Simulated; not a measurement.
AlNi under a change: strain tensor (xx, yy, zz, yz, xz, xy) = (+1.38, −2.30, +1.20, −0.72, +0.43, −0.29) %

The parent structure is AlNi in the CsCl type structure (space group Pm-3m, No. 221; a = 2.893 Å; not spin-polarised; relaxed with 0.1 eV smearing). Axes: x, y, z lie along the cube axes.

The change: the symmetric strain tensor [0.0138 -0.0029 0.0043; -0.0029 -0.0230 -0.0072; 0.0043 -0.0072 0.0120], atoms relaxed at fixed cell.

Computed with DFT with PBE, PAW potentials and a 420 eV plane-wave cutoff, no spin-orbit coupling, earlier PAW set. Settings: 20×20×20 k-points, 0.1 eV Fermi–Dirac smearing.

| quantity | base | changed | shift |
|---|---|---|---|
| space group | Pm-3m (No. 221) | P-1 (No. 2) | – |
| shortest interatomic distance | 250.6 pm | 249.4 pm | -1.2 pm |
| energy relative to the base (free energy F) | 0 meV/atom | +3.8 meV/atom | +3.8 meV/atom |
| band gap | zero | zero | – |
| stress (xx, yy, zz, yz, xz, xy; compression positive) | – | (-1.2, 1.6, -1.1, 1.6, -1.0, 0.6) GPa | – |

Whether these cells are dynamically stable was not tested. Seeded moments were not kept for the base. All final runs are without spin polarisation.
